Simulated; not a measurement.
ZnTe under load (space group I-4m2), PBEsol with spin-orbit coupling, rigid bands. Condition of this run: biaxial stress xx = yy = 2 GPa (compression positive) (the target of the relaxation). Band gap 0.97 eV, N_c = 6.56e17 cm⁻³ and N_v = 3.26e18 cm⁻³ at 300 K, conductivity masses along y (a = (0.00, 2.95, 3.12) Å; b = (2.95, 0.00, 3.12) Å; c = (2.95, 2.95, 0.00) Å) of 0.0904 mₑ (electrons) and 0.247 mₑ (holes). Take k_BT = 0.02585 eV.

Q: Find the intrinsic carrier density and the intrinsic Fermi level.

A: n_i = √(N_c N_v) exp(−E_g/2k_BT) = 1.46e18 × exp(−18.76) = 1.0e10 cm⁻³. The level lies (k_BT/2) ln(N_v/N_c) = 21 meV from mid-gap (positive towards the conduction band). Each 0.1 eV added to the gap lowers n_i by a factor of 6.9.

Q: A film of it is 8 nm thick, with its normal along the direction named. Estimate the confinement energies in an infinite well.

A: ħ²π²/(2m t²) = 0.376 eV·nm²/(m/mₑ × t²) gives 65.0 meV for electrons and 23.8 meV for holes, so the gap would widen to about 1.06 eV. Finite barriers and nonparabolic bands lower this, and with several valleys or bands the heaviest mass along the normal sets the lowest level, not this average.

Q: What built-in voltage has an abrupt junction with N_A = 1e16 and N_D = 1e17 cm⁻³, all dopants ionised?

A: V_bi = E_g/e − (k_BT/e) ln(N_c N_v/(N_A N_D)) = 0.97 − 0.02585 × 7.67 = 0.77 V, for the computed gap.

Rigid bands with the computed gap; masses take one relaxation time for all states.
